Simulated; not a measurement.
Defect migration in rock-salt MgO: interstitial Ag, charge state +1. Computed with PBE, PAW (plane waves to 420 eV).

64-site cell at the relaxed PBE lattice, the Γ point alone, smearing 0.01 eV, spin-restricted, no finite-size correction. Static, classical nuclei. The charge state is imposed; whether it is stable for some Fermi level was not computed. Sites that were not tried may lie lower.

Barriers: single points on a 2×2×2 k-point mesh shifted by half a step at the bands' geometries.

Relaxed starting cell (atoms counted from 1):

```
CELL_PARAMETERS angstrom
      8.50724     0.00000     0.00000
      0.00000     8.50724     0.00000
      0.00000     0.00000     8.50724
ATOMIC_POSITIONS crystal
  Mg 0.99957 0.99979 0.00034
  Mg 0.99417 0.99438 0.50108
  Mg 0.99415 0.50051 0.99492
  Mg 0.99675 0.50263 0.50319
  Mg 0.50023 0.99426 0.99481
  Mg 0.50237 0.99696 0.50324
  Mg 0.50239 0.50268 0.99751
  Mg 0.53309 0.53350 0.53409
  O  0.25003 0.99839 0.99893
  O  0.24771 0.99449 0.50275
  O  0.24770 0.50219 0.99503
  O  0.23010 0.51875 0.51935
  O  0.74997 0.00030 0.00085
  O  0.75233 0.99806 0.50065
  O  0.75234 0.50009 0.99861
  O  0.75608 0.50239 0.50295
  Mg 0.99728 0.24782 0.24838
  Mg 0.99430 0.24987 0.75665
  Mg 0.99428 0.75611 0.25043
  Mg 0.99964 0.75070 0.75125
  Mg 0.53004 0.21888 0.21948
  Mg 0.50232 0.24750 0.75362
  Mg 0.50233 0.75308 0.24806
  Mg 0.50001 0.75684 0.75738
  O  0.23275 0.23315 0.23375
  O  0.24776 0.24804 0.75594
  O  0.24775 0.75540 0.24860
  O  0.25013 0.75242 0.75298
  O  0.75519 0.24801 0.24857
  O  0.75226 0.25039 0.75303
  O  0.75227 0.75249 0.25095
  O  0.74978 0.75000 0.75056
  Mg 0.24753 0.99757 0.24840
  Mg 0.24962 0.99454 0.75661
  Mg 0.21899 0.52998 0.21998
  Mg 0.24726 0.50255 0.75352
  Mg 0.75598 0.99442 0.25046
  Mg 0.75047 0.99987 0.75124
  Mg 0.75274 0.50261 0.24807
  Mg 0.75661 0.50026 0.75736
  O  0.99816 0.99838 0.25082
  O  0.00003 0.00026 0.75079
  O  0.99413 0.50220 0.24854
  O  0.99789 0.50010 0.75306
  O  0.50195 0.99431 0.24851
  O  0.49986 0.99806 0.75311
  O  0.51886 0.51933 0.23057
  O  0.50211 0.50240 0.75698
  Mg 0.24754 0.24783 0.99815
  Mg 0.21906 0.21949 0.53047
  Mg 0.24963 0.75608 0.99507
  Mg 0.24727 0.75295 0.50312
  Mg 0.75597 0.24991 0.99498
  Mg 0.75274 0.24750 0.50317
  Mg 0.75046 0.75069 0.00042
  Mg 0.75660 0.75681 0.50082
  O  0.99816 0.25026 0.99893
  O  0.99414 0.24798 0.50275
  O  0.00004 0.75023 0.00082
  O  0.99790 0.75250 0.50067
  O  0.50194 0.24795 0.99489
  O  0.51879 0.23008 0.51981
  O  0.49985 0.75257 0.99859
  O  0.50211 0.75641 0.50296
  Ag 0.37841 0.37780 0.37820
```
Cell charge +1.

End state 1 differs by these moves (Å; atoms that move under 0.08 Å are left out):

```csv
atom,element,Δx,Δy,Δz
3,Mg,0.00,0.00,0.10
5,Mg,0.00,0.00,0.10
8,Mg,0.00,0.00,-0.57
11,O,0.00,0.00,0.10
12,O,0.00,0.00,-0.32
21,Mg,-0.24,0.24,0.24
22,Mg,0.23,-0.24,0.24
25,O,0.13,0.13,0.10
26,O,-0.13,-0.13,0.10
35,Mg,0.24,-0.23,0.24
36,Mg,-0.24,0.24,0.24
47,O,-0.14,-0.14,0.12
48,O,0.14,0.14,0.12
50,Mg,0.00,0.00,-0.50
51,Mg,0.00,0.00,0.10
53,Mg,0.00,0.00,0.10
61,O,0.00,0.00,0.10
62,O,0.00,0.00,-0.32
65,Ag,-0.01,0.01,2.09
```

Problem. Give the forward and backward barriers to end state 1 at the level PBE, PAW.

Solution. forward 0.40 eV, backward 0.40 eV; at the saddle point atom 65 has neighbours 2 Mg at 2.17; 2 O at 1.93 Å. The saddle point's order was not checked, and it lies on a symmetry element of the cell, where a band can be held.
